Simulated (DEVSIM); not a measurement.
System: abrupt In0.49Ga0.51P p-n junction, at 350 K.

Layer 1 from the left is In0.49Ga0.51P, thickness (μm) 27.0, Na (cm⁻³) 5.8e15, τn (s) 4.9e-8, τp (s) 4.9e-8. Layer 2 from the left is In0.49Ga0.51P, thickness (μm) 2.10, Nd (cm⁻³) 1.8e14, τn (s) 4.9e-8, τp (s) 4.9e-8.

Left contact: ohmic. Right contact: ohmic. Voltage is applied to the left contact. Recombination: SRH at mid-gap, radiative. Mobility is constant in doping.

This is a model device: material constants are rounded textbook-type values typed into the input, and sizes, dopings and lifetimes were drawn at random. Values at 300 K; Nc and Nv go as T^1.5, mobilities as T to minus their exponent, the gap by Varshni's rule with the affinity fixed.

In0.49Ga0.51P: gap (eV) 1.89, affinity (eV) 4, permittivity 11.8, Nc (cm⁻³) 9e17, Nv (cm⁻³) 1.3e19, μn (cm²/Vs) 1500, μp (cm²/Vs) 80, T exponent of μn 1.66, T exponent of μp 2, B (cm³/s) 1e-10, Varshni α (eV/K) 0.0005, Varshni β (K) 250.

Simulated with DEVSIM: 1D drift-diffusion, Boltzmann statistics, complete ionisation; no tunnelling, impact ionisation, image-force lowering or self-heating.

Q: What does the simulation give for the dark forward voltage at 1 A/cm², the potential step across the device at zero bias, the largest field in the device at zero bias?

A: dark forward voltage at 1 A/cm² 1.359 V; potential step across the device at zero bias 1.366 V; largest field in the device at zero bias 9300 V/cm.
